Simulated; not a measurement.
A structure of Y-slab on MoTe2 (a run towards one local minimum of the spacing) (MoTe2 trigonal-prismatic (1H); facing atoms over hollows or bridges; layers strained to one cell) off equilibrium:

```xyz
7
Lattice="3.5036 0.0000 0.0000 -1.7518 3.0342 0.0000 0.0000 0.0000 32.9500" Properties=species:S:1:pos:R:3 pbc="T T T"
Te     1.7518     1.0114     9.0000
Mo     0.0000     2.0228    10.8100
Te     1.7518     1.0114    12.6200
Y      0.0000     0.0000    15.5200
Y      1.7518     1.0114    18.3300
Y      0.0000     0.0000    21.1400
Y      1.7518     1.0114    23.9500
```

Calculation: PBE+D3(BJ) (plane waves to 420 eV, PAW). Scalar-relativistic, without spin–orbit coupling; the runs are not spin-polarised. Its k-point mesh 15×15×1, Fermi–Dirac width 0.05 eV. A dipole correction is on.

Problem. What forces act on the atoms (eV/Å, in the order given)?

Solution. 
```csv
atom,Fx,Fy,Fz
Te1,0.000,0.000,-0.136
Mo2,0.000,0.000,-0.317
Te3,0.000,0.000,0.815
Y4,0.000,0.000,-0.261
Y5,0.000,0.000,-0.294
Y6,0.000,0.000,0.185
Y7,0.000,0.000,0.008
```
